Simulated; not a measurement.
A user runs the unnamed code on SiSe2 (Ibam, 6 atoms in the cell) and asks whether the run is sound. The aim is a self-consistent single point with DFT, PBE, plane waves, default PAW files.

The input file:

Unnamed-code input:
```yaml
# SiSe2
crystal:
  lattice:
    - [-3.08214000, 4.96212200, 2.90727000]
    - [3.08214000, -4.96212200, 2.90727000]
    - [3.08214000, 4.96212200, -2.90727000]
  atoms:
    - { symbol: Si, position: [0.75000000, 0.75000000, 0.00000000] }
    - { symbol: Si, position: [0.25000000, 0.25000000, 0.00000000] }
    - { symbol: Se, position: [0.12065000, 0.20322000, 0.32387000] }
    - { symbol: Se, position: [0.87935000, 0.79678000, 0.67613000] }
    - { symbol: Se, position: [0.37935000, 0.70322000, 0.08257000] }
    - { symbol: Se, position: [0.62065000, 0.29678000, 0.91743000] }
basis:
  ecutwfc: 420.0
  ecutrho_ratio: 1
kpoints:
  mp_grid:
    grid: [6, 6, 6]
hamiltonian:
  xc: pbe
  pseudopotentials:
    kind: paw
scf:
  occupations:
    method: fixed
output:
  forces: true
  eigenvalues: true
  stress: true
```

Output (repeated stretches shortened):

```
WARN basis.ecutrho_ratio = 1 (ecutrho = 420 eV) is below the records' recommended cutoff
settings of this run that can trade accuracy for cost: basis.ecutrho_ratio < 4. Do not mix this run's numbers with those of runs without the same settings …
WARN dft: RAYON_NUM_THREADS=1 ignored (pool sized by the plan → 1); use --threads N
Pseudopotentials: kind: paw
Pseudopotential: Si, paw, valence charge 4
Pseudopotential: Se, paw, valence charge 16
Crystal: 6 atoms, lattice volume = 177.855 Å³
Basis set: ecut = 420 eV, 3483 PW (Γ), exchange–correlation on 64×64×64 points (8 copies of the dense FFT grid, shifted against one another)
Bands: 44, of which v1, the nominal top of the filled ones, is band 36 counted from 1 (35 counted from 0)
Symmetry: 8 space group operations
Space group: Ibam (ITA 72), of the structure as read, at distance tolerance 5.6e-5 Å
k-points: 46 of 216
Initial density: superposition of atomic densities (neutral atoms: chi_scale 0, normalization atom), corrected by the library's trained network
Initial wavefunctions: pseudopotential atomic-orbital guess
Eigensolver: davidson
Functional: x = pbe(κ = 0.804, μ = 0.2195149727645171), c = pbe(β = 0.06672455060314922)
SCF iter   1: F=—  HF=-23153.710393 eV  |F-HF|=—  |Δ(HF+E_count)|=         —  Δρ=1.22e-3  dr2=1.84e-3  ethr=1.77e-3  ⟨swp⟩=4.7  Hψ=7019  notcnv=0  defer=262
all-band conjugate gradients solve this SCF's bands
preconditioner: auto → Resta (q_TF=auto, 2.347 Å⁻¹)
SCF iter   2: F=—  HF=-23153.711156 eV  |F-HF|=—  |Δ(HF+E_count)|=   7.63e-4  Δρ=6.00e-4  dr2=3.46e-4  ethr=2.55e-6  ⟨swp⟩=2.1  Hψ=3043  notcnv=0  defer=276
   [... lines left out ...]
iter 5 did not close the SCF: its close was put off for the readings that it lacked (scf_convergence_deferred on its scf_iter line)
SCF iter   5: F=-23153.712203 eV  HF=-23153.712202 eV  |F-HF|=5.78e-7  |Δ(HF+E_count)|=   1.10e-5  Δρ=8.76e-6  dr2=6.84e-8  ethr=4.68e-9  ⟨swp⟩=2.0  Hψ=2611  notcnv=0  defer=273
SCF iter   6: F=-23153.712203 eV  HF=-23153.712203 eV  |F-HF|=6.26e-8  |Δ(HF+E_count)|=   6.07e-7  Δρ=3.05e-6  dr2=1.31e-8  ethr=9.50e-11  ⟨swp⟩=9.8  Hψ=10781  notcnv=0
SCF 1 converged in 6 iterations: F = -23153.712203 eV  dr2 = 1.31e-8
Free energy (F): -23153.712203 eV
Internal energy: -23153.712203 eV  (E = F + TS)
E sigma→0 (E₀):  -23153.712203 eV
Fermi energy:    4.120989 eV
--- Forces (eV/Å), atoms counted from 1 ---
  atom   1  Si     0.00000000     0.00000000    -0.00000000
  atom   2  Si    -0.00000000     0.00000000     0.00000000
  atom   3  Se     0.42915422     0.02321235     0.00000000
  atom   4  Se    -0.42915422    -0.02321235    -0.00000000
  atom   5  Se     0.42915422    -0.02321235     0.00000000
  atom   6  Se    -0.42915422     0.02321235    -0.00000000
--- Stress (GPa, compression-positive) ---
       14.242741      -0.000000       0.000000
       -0.000000      13.362031       0.000000
   [... lines left out ...]
  P = ⅓ Tr σ = 13.9517 GPa (139.517 kbar)
  The stress holds the Pulay correction, which leaves out the density cutoff's part. Without it, at fixed plane waves, as pw.x and ABINIT print it …
settings of this run that can trade accuracy for cost: basis.ecutrho_ratio < 4. Do not mix this run's numbers with those of runs without the same settings …
```

Task: Is this run sound? If not, what is wrong?

Result: The run is not sound. The fault is a density cutoff or grid that is too coarse. The density and potential grid has to resolve products of orbitals and any augmentation charge. To fix it, restore the density cutoff. The run converged in 6 iterations without an error; against the sound input the free energy goes down by 527 meV/atom, the pressure goes from 3.30 to 13.95 GPa, the largest force goes from 0.725 to 0.430 eV/Å and the gap on the mesh moves little (2.025 to 2.023 eV). The full log also holds (shortened here): “WARN basis.ecutrho_ratio = 1 (ecutrho = 420 eV) is below the records' recommended cutoff” and “iter 5 did not close the SCF: its close was put off for the readings that it lacked (scf_convergence_deferred on its scf_iter line)”. At a fixed set of plane waves, without the program's Pulay estimate, the pressure is 13.93 GPa against 3.28 GPa.

The sound input it was made from differs as follows (other fixes are possible):
```diff
-  ecutrho_ratio: 1
```

With that input, the run converged in 6 iterations: free energy E − TS (on the zero of these files) -23150.5485 eV; top of the valence band (on the code's own zero) 4.12 eV; gap on the k-point mesh 2.02 eV; pressure 3.30 GPa; largest force (vector length) 0.725 eV/Å (DFT, PBE, plane waves, default PAW files).

On the sound input: the starting cell comes from a database of computed structures (which also holds hypothetical and non-ambient phases and stackings), without a prior relaxation at this level. Its lattice was rescaled by a random factor within 2.5 % of one. With a pressure of about 3 GPa the cell is away from its equilibrium volume at this level. The unnamed code's pressure includes its estimate of the finite-basis (Pulay) stress.
